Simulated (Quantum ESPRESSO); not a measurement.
**A self-consistent single point of NbSi₂ (P6_222, 9 atoms in the cell) with Quantum ESPRESSO**

Level of theory: PBE, PseudoDojo standard norm-conserving (PBE) pseudopotentials (plane waves; Quantum ESPRESSO).

Input as run:

```fortran
&control
    calculation = 'scf',
    prefix = 'run',
    outdir = './tmp',
    pseudo_dir = './',
    verbosity = 'high',
    tprnfor = .true.,
    tstress = .true.,
/
&system
    ibrav = 0,
    celldm(1) = 9.1523557738,
    nat = 9,
    ntyp = 2,
    ecutwfc = 85,
    occupations = 'smearing',
    smearing = 'gaussian',
    degauss = 0.0073499,
/
&electrons
    conv_thr = 1.0e-11,
    mixing_beta = 0.7,
/
ATOMIC_SPECIES
Nb    92.9064  Nb.upf
Si    28.0850  Si.upf
ATOMIC_POSITIONS alat
Nb   -0.2500000000    0.4330127019    0.2283975538
Nb    0.5000000000    0.0000000000    0.6851926612
Nb    0.2500000000    0.4330127019    1.1419877687
Si    0.5000000000    0.5920929083    0.6851926612
Si   -0.2627675000    0.7290591561    1.1419877687
Si    0.2372325000    0.1369662477    0.2283975538
Si    0.0000000000    0.2739324955    0.6851926612
Si    0.7627675000    0.1369662477    1.1419877687
Si    0.2627675000    0.7290591561    0.2283975538
K_POINTS automatic
6 6 3  0 0 0
CELL_PARAMETERS alat
   1.0000000000     0.0000000000     0.0000000000
  -0.5000000000     0.8660254038     0.0000000000
   0.0000000000     0.0000000000     1.3703853225
```

The program printed (abridged):

```
     Message from routine setup:
     using ibrav=0 with symmetry is DISCOURAGED, use correct ibrav instead
     G-vector sticks info
     --------------------
     sticks:   dense  smooth     PW     G-vecs:    dense   smooth      PW
     Sum        1957    1957    547                96229    96229   14013

     bravais-lattice index     =            0
     lattice parameter (alat)  =       9.1524  a.u.
     unit-cell volume          =     909.8546 (a.u.)^3
     number of atoms/cell      =            9
     number of atomic types    =            2
     number of electrons       =        63.00
     number of Kohn-Sham states=           38
     kinetic-energy cutoff     =      85.0000  Ry
     charge density cutoff     =     340.0000  Ry
     scf convergence threshold =      1.0E-11
     mixing beta               =       0.7000
     number of iterations used =            8  plain     mixing
     Exchange-correlation= PBE
                           (   1   4   3   4   0   0   0)

     crystal axes: (cart. coord. in units of alat)
               a(1) = (   1.000000   0.000000   0.000000 )
               a(2) = (  -0.500000   0.866025   0.000000 )
               a(3) = (   0.000000   0.000000   1.370385 )

     reciprocal axes: (cart. coord. in units 2 pi/alat)
               b(1) = (  1.000000  0.577350 -0.000000 )
               b(2) = (  0.000000  1.154701  0.000000 )
               b(3) = (  0.000000 -0.000000  0.729722 )

     ./Nb.upf
     Pseudo is Norm-conserving + core correction, Zval = 13.0
     Using radial grid of 1680 points,  6 beta functions with:

     ./Si.upf
     Pseudo is Norm-conserving + core correction, Zval =  4.0
     Using radial grid of 1510 points,  6 beta functions with:

     atomic species   valence    mass     pseudopotential
     Nb               13.00    92.90640     Nb( 1.00)
     Si                4.00    28.08500     Si( 1.00)

   [... lines left out ...]
         1        Nb     tau(   1) = (  0.0000000  0.5000000  0.1666667  )
         2        Nb     tau(   2) = (  0.5000000  0.0000000  0.5000000  )
         3        Nb     tau(   3) = (  0.5000000  0.5000000  0.8333333  )
         4        Si     tau(   4) = (  0.8418450  0.6836900  0.5000000  )
         5        Si     tau(   5) = (  0.1581550  0.8418450  0.8333333  )
         6        Si     tau(   6) = (  0.3163100  0.1581550  0.1666667  )
         7        Si     tau(   7) = (  0.1581550  0.3163100  0.5000000  )
         8        Si     tau(   8) = (  0.8418450  0.1581550  0.8333333  )
         9        Si     tau(   9) = (  0.6836900  0.8418450  0.1666667  )

     number of k points=    14  Gaussian smearing, width (Ry)=  0.0073
                       cart. coord. in units 2pi/alat
        k(    1) = (   0.0000000   0.0000000   0.0000000), wk =   0.0185185
        k(    2) = (   0.0000000   0.0000000   0.2432406), wk =   0.0370370
        k(    3) = (   0.0000000   0.1924501   0.0000000), wk =   0.1111111
   [... 11 lines left out ...]

     Dense  grid:    96229 G-vectors     FFT dimensions: (  54,  54,  75)

     Initial potential from superposition of free atoms

     starting charge      62.9894, renormalised to      63.0000
     Self-consistent Calculation

     iteration #  1     ecut=    85.00 Ry     beta= 0.70
     Davidson diagonalization with overlap

---- Real-time Memory Report at c_bands before calling an iterative solver
           218 MiB given to the printing process from OS
           180 MiB allocation reported by mallinfo(arena+hblkhd)
------------------
     ethr =  1.00E-02,  avg # of iterations =  3.1

     Threshold (ethr) on eigenvalues was too large:
     Diagonalizing with lowered threshold

     Davidson diagonalization with overlap

---- Real-time Memory Report at c_bands before calling an iterative solver
           239 MiB given to the printing process from OS
           190 MiB allocation reported by mallinfo(arena+hblkhd)
------------------
     ethr =  9.09E-04,  avg # of iterations =  2.0

     total energy              =    -424.57181903 Ry
     estimated scf accuracy    <       0.63542627 Ry

     iteration #  2     ecut=    85.00 Ry     beta= 0.70
     Davidson diagonalization with overlap

   [... lines left out ...]
------------------
     ethr =  1.01E-03,  avg # of iterations =  3.1

     total energy              =    -424.84771261 Ry
     estimated scf accuracy    <       0.00502506 Ry

   [... 8 blocks of this kind left out ...]

     iteration # 12     ecut=    85.00 Ry     beta= 0.70
     Davidson diagonalization with overlap

---- Real-time Memory Report at c_bands before calling an iterative solver
           274 MiB given to the printing process from OS
           247 MiB allocation reported by mallinfo(arena+hblkhd)
------------------
     ethr =  1.06E-12,  avg # of iterations =  4.6

     total energy              =    -424.85726453 Ry
     estimated scf accuracy    <          6.9E-10 Ry

     iteration # 13     ecut=    85.00 Ry     beta= 0.70
     Davidson diagonalization with overlap

---- Real-time Memory Report at c_bands before calling an iterative solver
           274 MiB given to the printing process from OS
           247 MiB allocation reported by mallinfo(arena+hblkhd)
------------------
     ethr =  1.06E-12,  avg # of iterations =  2.1
     End of self-consistent calculation

          k = 0.0000 0.0000 0.0000 ( 12055 PWs)   bands (ev):

   -40.5263 -40.4934 -40.4934 -16.7509 -16.7509 -16.7485 -16.6928 -16.6928
   -16.5875 -16.5754 -16.5665 -16.5665   1.5804   4.6411   4.6411   8.1044
     8.3997   8.3997   8.9247   8.9247   9.6063  10.6512  10.6512  11.0536
    11.9305  11.9305  11.9855  12.0043  12.0043  12.2916  12.2916  13.1555
    14.9572  17.2229  17.2453  17.3853  17.3854  17.5240

     occupation numbers
     1.0000   1.0000   1.0000   1.0000   1.0000   1.0000   1.0000   1.0000
     1.0000   1.0000   1.0000   1.0000   1.0000   1.0000   1.0000   1.0000
     1.0000   1.0000   1.0000   1.0000   1.0000   1.0000   1.0000   1.0000
     1.0000   1.0000   1.0000   1.0000   1.0000   1.0000   1.0000   1.0000
     0.0000   0.0000   0.0000   0.0000   0.0000   0.0000

          k = 0.0000 0.0000 0.2432 ( 12079 PWs)   bands (ev):

   -40.5211 -40.5081 -40.4839 -16.7958 -16.7299 -16.7032 -16.6956 -16.6766
   -16.6053 -16.5991 -16.5947 -16.5323   1.9801   3.0904   6.1955   7.9499
     8.4298   8.7359   8.8281   9.0502   9.4810  10.0010  10.0162  10.2905
    11.6461  11.8474  12.0938  12.1785  12.4544  12.6014  12.9731  14.0058
    15.4936  16.7051  17.1271  17.3770  17.4020  17.4812

     occupation numbers
     1.0000   1.0000   1.0000   1.0000   1.0000   1.0000   1.0000   1.0000
     1.0000   1.0000   1.0000   1.0000   1.0000   1.0000   1.0000   1.0000
     1.0000   1.0000   1.0000   1.0000   1.0000   1.0000   1.0000   1.0000
     1.0000   1.0000   1.0000   1.0000   1.0000   1.0000   1.0000   0.9952
     0.0000   0.0000   0.0000   0.0000   0.0000   0.0000

   [... 12 blocks of this kind left out ...]

     the Fermi energy is    14.1887 ev

!    total energy              =    -424.85726453 Ry
     estimated scf accuracy    <          5.2E-12 Ry
     smearing contrib. (-TS)   =      -0.00254790 Ry
     internal energy E=F+TS    =    -424.85471663 Ry

     The total energy is F=E-TS. E is the sum of the following terms:
     one-electron contribution =     -73.06060675 Ry
     hartree contribution      =      70.20209639 Ry
     xc contribution           =     -97.54802459 Ry
     ewald contribution        =    -324.44818167 Ry

     convergence has been achieved in  13 iterations

     Forces acting on atoms (cartesian axes, Ry/au):

     atom    1 type  1   force =     0.00000000    0.00000000   -0.00000000
     atom    2 type  1   force =     0.00000000    0.00000000    0.00000000
     atom    3 type  1   force =     0.00000000    0.00000000    0.00000000
     atom    4 type  2   force =     0.00000000   -0.00365023    0.00000000
     atom    5 type  2   force =     0.00316120   -0.00182512    0.00000000
     atom    6 type  2   force =     0.00316120    0.00182512    0.00000000
     atom    7 type  2   force =     0.00000000    0.00365023    0.00000000
     atom    8 type  2   force =    -0.00316120    0.00182512    0.00000000
     atom    9 type  2   force =    -0.00316120   -0.00182512    0.00000000

     Total force =     0.008941     Total SCF correction =     0.000001

          total   stress  (Ry/bohr**3)                   (kbar)     P=      -25.93
  -0.00017314  -0.00000000   0.00000000          -25.47       -0.00        0.00
  -0.00000000  -0.00017314  -0.00000000           -0.00      -25.47       -0.00
   0.00000000  -0.00000000  -0.00018261            0.00       -0.00      -26.86

   JOB DONE.
```

The run converged in 13 iterations.

The starting cell comes from a database of computed structures (which also holds hypothetical and non-ambient phases and stackings), without a prior relaxation at this level. Its lattice was rescaled by a random factor within 2.5 % of one. Spin polarisation is off.

Cost on one core of a shared machine: roughly 2 min.
